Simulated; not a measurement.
# A computed series for HfO2: response to strain

Start from HfO2 in the fluorite structure (space group Fm-3m, No. 225).

```
CELL_PARAMETERS angstrom
      0.00000     2.52945     2.52945
      2.52945     0.00000     2.52945
      2.52945     2.52945     0.00000
ATOMIC_POSITIONS crystal
  Hf 0.00000 0.00000 0.00000
  O  0.25000 0.25000 0.25000
  O  0.75000 0.75000 0.75000
```

Cartesian axes are those of the cell as printed.

Strains are applied to the cell and any free atomic positions relax.

The values are results of r2SCAN, no spin-orbit coupling, earlier PAW set, not measurements.

Candidates:
(a) isotropic strain −3.94 %
(b) isotropic strain −1.78 %
(c) uniaxial strain ε_yy = +3.74 %
(d) strain tensor (xx, yy, zz, yz, xz, xy) = (+1.28, −0.32, +0.49, +0.39, −1.09, +1.29) %

For the base:

```
Quantity   Result
--------  -------
Band gap  4.30 eV
```

Task: Order them by band gap, lowest first.

Result: (c) uniaxial strain ε_yy = +3.74 % (3.93 eV), (d) strain tensor (xx, yy, zz, yz, xz, xy) = (+1.28, −0.32, +0.49, +0.39, −1.09, +1.29) % (4.17 eV), (b) isotropic strain −1.78 % (4.44 eV), (a) isotropic strain −3.94 % (4.61 eV)

With Hf present, leaving out spin-orbit coupling can change the band edges. Stability against distortions was not tested. This is not the structure that HfO2 has at room temperature and ambient pressure.
